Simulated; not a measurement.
Worked example: self-consistent single point of KNbO3 (P4mm, 5 atoms in the cell) in the unnamed code

Computed with LDA (PW92), PAW files made with PBE (plane waves; the unnamed code).

Input as run:

Unnamed-code input:
```yaml
crystal:
  lattice:
    - [3.979662, 0.000000, 0.000000]
    - [0.000000, 3.979662, 0.000000]
    - [0.000000, 0.000000, 4.076175]
  atoms:
    - { symbol: K, position: [0.500000, 0.500000, 0.499950] }
    - { symbol: Nb, position: [0.000000, 0.000000, 0.014920] }
    - { symbol: O, position: [0.500000, 0.000000, 0.974140] }
    - { symbol: O, position: [0.000000, 0.500000, 0.974140] }
    - { symbol: O, position: [0.000000, 0.000000, 0.471650] }
basis:
  ecutwfc: 420.0
kpoints:
  mp_grid:
    grid: [4, 4, 4]
hamiltonian:
  xc: lda
  pseudopotentials:
    paw: { folder: ./paw }
    kind: paw
scf:
  occupations:
    method: fixed
output:
  forces: true
  eigenvalues: true
  stress: true
```

Output, abridged:

```
WARN dft: RAYON_NUM_THREADS=1 ignored (pool sized by the plan → 1); use --threads N
Pseudopotentials: kind: paw
Pseudopotential: K, paw, valence charge 9
Pseudopotential: Nb, paw, valence charge 13
Pseudopotential: O, paw, valence charge 6
Crystal: 5 atoms, lattice volume = 64.557 Å³
Basis set: ecut = 420 eV, 1261 PW (Γ)
Bands: 25, of which v1, the nominal top of the filled ones, is band 20 counted from 1 (19 counted from 0)
Symmetry: 8 space group operations
Space group: P4mm (ITA 99), of the structure as read, at distance tolerance 4.0e-5 Å
k-points: 18 of 64 (time reversal used)
PAW frozen core: K, regenerated for the run's functional, and the local potential with it
PAW frozen core: Nb, regenerated for the run's functional, and the local potential with it
PAW frozen core: O, regenerated for the run's functional, and the local potential with it
Initial density: superposition of atomic densities (chi_scale 0.1, normalization cell, long waves kept (reshape's long-wave potential 0.00 eV rms))
Initial wavefunctions: pseudopotential atomic-orbital guess
Eigensolver: davidson
Functional: x = slater, c = lda
SCF iter   1: F=—  HF=-7611.717181 eV  |F-HF|=—  |Δ(HF+E_count)|=         —  Δρ=7.15e-2  dr2=4.47e0  ethr=3.10e-3  ⟨swp⟩=4.6  Hψ=1909  notcnv=0  defer=40
all-band conjugate gradients solve this SCF's bands
preconditioner: auto → Resta (q_TF=auto, 2.519 Å⁻¹)
SCF iter   2: F=—  HF=-7610.585162 eV  |F-HF|=—  |Δ(HF+E_count)|=    1.13e0  Δρ=3.89e-2  dr2=8.14e-1  ethr=3.10e-3  ⟨swp⟩=2.5  Hψ=917  notcnv=0  defer=36
SCF iter   3: F=—  HF=-7610.338929 eV  |F-HF|=—  |Δ(HF+E_count)|=   2.46e-1  Δρ=1.65e-2  dr2=2.08e-1  ethr=2.03e-3  ⟨swp⟩=2.0  Hψ=753  notcnv=0  defer=38
SCF iter   4: F=—  HF=-7610.288296 eV  |F-HF|=—  |Δ(HF+E_count)|=   5.06e-2  Δρ=5.38e-3  dr2=1.77e-2  ethr=5.20e-4  ⟨swp⟩=2.2  Hψ=681  notcnv=0  defer=45
SCF iter   5: F=—  HF=-7610.283263 eV  |F-HF|=—  |Δ(HF+E_count)|=   5.03e-3  Δρ=2.23e-3  dr2=3.95e-3  ethr=4.42e-5  ⟨swp⟩=2.0  Hψ=905  notcnv=0  defer=50
SCF iter   6: F=—  HF=-7610.282491 eV  |F-HF|=—  |Δ(HF+E_count)|=   7.72e-4  Δρ=1.25e-3  dr2=8.93e-4  ethr=9.89e-6  ⟨swp⟩=2.1  Hψ=716  notcnv=0  defer=51
SCF iter   7: F=—  HF=-7610.282333 eV  |F-HF|=—  |Δ(HF+E_count)|=   1.58e-4  Δρ=4.32e-4  dr2=1.56e-4  ethr=2.23e-6  ⟨swp⟩=2.0  Hψ=723  notcnv=0  defer=51
SCF iter   8: F=—  HF=-7610.282304 eV  |F-HF|=—  |Δ(HF+E_count)|=   2.87e-5  Δρ=9.32e-5  dr2=6.63e-6  ethr=3.89e-7  ⟨swp⟩=1.9  Hψ=480  notcnv=0  defer=22
SCF iter   9: F=—  HF=-7610.282304 eV  |F-HF|=—  |Δ(HF+E_count)|=   1.45e-7  Δρ=1.62e-5  dr2=1.50e-7  ethr=1.66e-8  ⟨swp⟩=2.4  Hψ=700  notcnv=0  defer=18
SCF iter  10: F=-7610.282304 eV  HF=-7610.282304 eV  |F-HF|=7.44e-10  |Δ(HF+E_count)|=   1.34e-8  Δρ=1.40e-6  dr2=1.55e-9  ethr=2.50e-10  ⟨swp⟩=10.3  Hψ=2094  notcnv=0
SCF 1 converged in 10 iterations: F = -7610.282304 eV  dr2 = 1.55e-9
SCF converged after 10 iterations
Free energy (F): -7610.282304 eV
Harris-Foulkes:  -7610.282304 eV  (|F-HF|=7.44e-10)
Internal energy: -7610.282304 eV  (E = F + TS)
E sigma→0 (E₀):  -7610.282304 eV
Fermi energy:    7.979984 eV
--- Per-component energies (eV) ---
  E_band       = -236.383172
  E_kinetic    = 1129.712864
  E_local      = -2347.734138  (includes V_loc(G=0)·N_el)
  E_nonlocal   = 271.550432
  E_hartree    = 814.355734
  E_xc         = -509.804900
  E_vxc        = -636.733635  (∫ρ·V_xc dr)
  E_paw        = -4169.285445  (= ΣΔE_a)
  E_vpaw       = -281.893467  (= ΣTr[D̂ρ^β])
  E_aug_tail   = 0.002344  (compensation charges beyond the density's cutoff)
  E_ewald      = -2800.053151
  E_core_change = 0.973958  (= ΣΔE_core)
  E_smearing   = -0.000000  (= −TS)
  E_closure    = -0.000000  (closes the sum)
  Σ components = -7610.282304   (vs F -7610.282304, Δ=0.00e0)
--- Forces (eV/Å), atoms counted from 1 ---
  atom   1  K      0.00000000     0.00000000     0.03289319
  atom   2  Nb     0.00000000     0.00000000     0.13600791
  atom   3  O      0.00000000     0.00000000     0.00474344
  atom   4  O     -0.00000000     0.00000000     0.00474344
  atom   5  O      0.00000000     0.00000000    -0.17838206
  max |Σ_I F_I| component: 5.92e-6 eV/Å
--- Stress (GPa, compression-positive) ---
       -6.254366       0.000000      -0.000000
        0.000000      -6.254366       0.000000
       -0.000000       0.000000      -5.703790
  P = ⅓ Tr σ = -6.0708 GPa (-60.708 kbar)
  The stress holds the Pulay correction. Without it, at fixed plane waves, as pw.x and ABINIT print it: P = -6.5189 GPa
--- Band table (eV; the first three rows and the last of 18) ---
  k-point 0: bands = ["-46.6586", "-22.9097", "-22.8133", "-22.8133", "-19.0360", "-8.9406", "-8.4779", "-8.4277", "-2.7997", "-2.7841", "-2.7841", "5.6435", "5.6768", "5.6768", "6.4099", "6.4099", "6.7560", "6.9377", "7.1065", "7.1065", "9.5075", [...]
  k-point 1: bands = ["-46.6580", "-22.9633", "-22.8113", "-22.8113", "-19.0226", "-8.9025", "-8.4676", "-8.0847", "-2.7692", "-2.7692", "-2.7160", "4.2437", "5.3748", "5.3748", "6.0773", "6.0773", "6.2415", "6.5364", "7.1403", "7.1403", "9.5607", [...]
  k-point 2: bands = ["-46.6574", "-23.0158", "-22.8092", "-22.8092", "-19.0094", "-8.9295", "-8.4572", "-7.6178", "-2.7543", "-2.7543", "-2.6303", "2.8990", "5.0627", "5.0627", "5.8584", "5.9143", "5.9143", "6.3343", "7.1344", "7.1344", "9.6156", [...]
  k-point 17: bands = ["-46.6539", "-23.0004", "-22.9394", "-22.9394", "-18.9791", "-7.5983", "-7.4847", "-7.4847", "-3.0588", "-3.0588", "-3.0326", "2.6441", "2.8071", "3.4227", "3.9704", "4.0707", "4.0707", "7.7880", "7.7880", "7.9800", "13.2251", [...]
```

The run converged in 10 iterations.

The starting cell comes from a database of computed structures (which also holds hypothetical and non-ambient phases and stackings), without a prior relaxation at this level. Its lattice was rescaled by a random factor within 2.5 % of one. With a pressure of about -6 GPa the cell is away from its equilibrium volume at this level. The unnamed code's pressure includes its estimate of the finite-basis (Pulay) stress.
